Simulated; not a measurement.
Cell and atoms of molten Ge₄₄H₆: The frame is taken from the liquid, at a set temperature of 2400 K (mean kinetic temperature of the stretch 2245 K), run with the CHGNet potential and a short-range wall. The volume is set by the preparation, not predicted. It is a model cell: composition and starting density were chosen by hand, and all elements were melted together. Levels lie close to the Fermi energy in this frame, and no moments were tried. The stretch lasted under a few ps.

```
Ge22H3
1.0
   10.27577     0.00000     0.00000
    0.00000    10.27577     0.00000
    0.00000     0.00000    10.27577
Ge H
44 6
Cartesian
  4.94187   8.56565   5.00744
  8.06434   3.54930   8.25245
  8.10991   3.73505   2.99343
  1.57016   2.11701   3.66095
  5.24257   6.18187   9.73424
  2.75894   1.48044   1.30795
  3.47260   7.05552   2.34479
  5.39208   2.18294   9.52765
  0.14204   7.83697   1.04864
  4.96539   7.23119   7.10328
  6.23362   4.10338   0.87852
  9.38199   0.84320   7.90068
  0.41586  10.22927   1.44624
  4.40660  10.25929  10.18534
  1.45444   9.47332   8.74546
  6.48022   0.23686   6.72568
  9.93281   0.28363   5.42779
  1.65505   5.24647   2.06876
  4.34649   9.85252   2.42796
  6.54292   1.30900   1.76091
  0.42445   5.07157   7.94454
  1.11644   3.03816   5.71054
  6.73463   3.61941   5.46632
  2.46548   6.75888   9.73863
  9.57569   5.97259   3.53193
  3.65146   8.93122   8.31881
  5.06777   5.95480   5.29962
  3.71722   4.34144   0.50369
  2.27079   0.62460   6.19048
  7.89902   9.07814   5.29631
  2.67671   4.66329   6.89982
  4.09365   0.61782   4.79437
  1.88127   8.49737   4.82906
  8.82842   7.04621   7.59965
  7.57417   6.18709   5.33322
  5.01081   2.77090   6.56429
  8.20168   6.76700   0.77138
  7.61734   8.82591   9.20032
  3.56131   3.83558   4.29375
  0.42823   2.32640   9.47268
  6.77192   8.71745   1.57947
  9.97407   3.75607   1.21303
  6.29616   6.26924   3.12839
  9.91020   8.28980   3.25314
  3.01537   2.64555  10.26256
  7.30895   2.00315   0.24134
  7.19682   7.56167   7.64551
  9.45108   5.79233   6.28439
  0.55827   2.53420   2.40047
  7.23503   0.22533   2.49862
```

Calculation: PBE, scalar-relativistic without spin-orbit coupling (plane waves to 420 eV, PAW). Sampling: one k-point at (1/4, 1/4, 1/4); Fermi-Dirac width 0.1 eV; no spin polarisation. One k-point is coarse where levels lie close to the Fermi energy, as here: forces can move by some tenths of an eV/Å on a denser mesh.

### Question
What static pressure (without the ions' kinetic part) does the frame have on this sampling and cutoff?

### Answer
1.48 GPa

### Question
Predict the force on each atom.

### Answer

```csv
atom,Fx,Fy,Fz
Ge1,0.71,0.40,-0.58
Ge2,0.22,-0.15,-0.16
Ge3,-0.87,0.03,-0.21
Ge4,0.42,-1.11,-1.52
Ge5,0.17,0.61,0.00
Ge6,-0.64,-0.52,-0.48
Ge7,0.29,0.44,0.07
Ge8,0.62,0.59,-1.00
Ge9,1.24,-0.77,-2.72
Ge10,0.47,1.07,3.35
Ge11,0.57,0.42,0.18
Ge12,-0.51,-0.03,0.34
Ge13,0.36,1.04,-0.35
Ge14,0.42,-0.12,0.01
Ge15,-2.20,0.80,0.68
Ge16,-0.61,0.48,0.74
Ge17,0.49,0.24,-0.41
Ge18,0.08,0.07,0.27
Ge19,-0.01,-0.66,-0.03
Ge20,-1.06,2.38,-0.98
Ge21,-0.90,-0.21,0.34
Ge22,-0.86,0.49,1.92
Ge23,2.65,1.20,-1.25
Ge24,-0.12,-0.23,0.20
Ge25,-0.19,-1.47,0.03
Ge26,1.06,-0.50,-0.60
Ge27,-1.35,-2.66,-2.04
Ge28,-0.71,-0.22,0.15
Ge29,-1.72,-0.09,1.44
Ge30,0.28,-1.16,-0.61
Ge31,1.12,-0.04,-0.31
Ge32,1.58,1.16,-0.87
Ge33,-0.24,0.06,-0.10
Ge34,0.82,0.09,-0.07
Ge35,1.36,0.26,0.62
Ge36,-2.32,-1.65,1.77
Ge37,-0.10,-0.94,-0.49
Ge38,0.06,0.45,-0.18
Ge39,-0.01,0.08,0.07
Ge40,-0.05,0.34,-0.17
Ge41,-0.52,0.06,0.36
Ge42,-0.10,-0.27,-0.23
Ge43,-0.33,-0.07,-1.72
Ge44,-0.09,1.96,2.67
H45,0.13,0.31,0.15
H46,-0.19,-0.75,0.52
H47,-0.73,0.05,0.50
H48,0.26,-0.10,0.16
H49,-0.61,0.34,-0.33
H50,1.66,-1.70,0.87
```
(forces in eV/Å)
